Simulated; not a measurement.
System: wurtzite MgSe (model structure). Method: r²SCAN (plane waves, PAW).

Numerical settings: plane-wave cutoff 500 eV, 12×12×6 k mesh (along the axes of the cell as run), gaussian smearing 0.02 eV, scalar-relativistic PAW data made under PBE.

Cell (relaxed at this level):

```cif
data_Mg2Se2
_chemical_formula_sum 'Mg2 Se2'
_space_group_name_H-M_alt 'P 1'
_space_group_IT_number 1
_cell_length_a 4.22143
_cell_length_b 4.22143
_cell_length_c 6.81656
_cell_angle_alpha 90.000
_cell_angle_beta 90.000
_cell_angle_gamma 120.000
loop_
_space_group_symop_operation_xyz
  'x, y, z'
loop_
_atom_site_label
_atom_site_type_symbol
_atom_site_fract_x
_atom_site_fract_y
_atom_site_fract_z
_atom_site_occupancy
Mg1 Mg 0.33333 0.66667 0.99922 1
Mg2 Mg 0.66667 0.33333 0.49922 1
Se1 Se 0.33333 0.66667 0.37778 1
Se2 Se 0.66667 0.33333 0.87778 1
```

Task: Predict the band gap.

Result: 
- band gap: 3.36 eV (on the SCF k mesh)

Note: the relaxation could raise the start's symmetry but not lower it, so the cell can be a saddle point.

Spin–orbit coupling is not included.

Computed values are for the static lattice.

A model structure was made by putting elements into a prototype or built by hand; it is no filed structure, need not be a known phase, and can be a saddle point held by its symmetry.
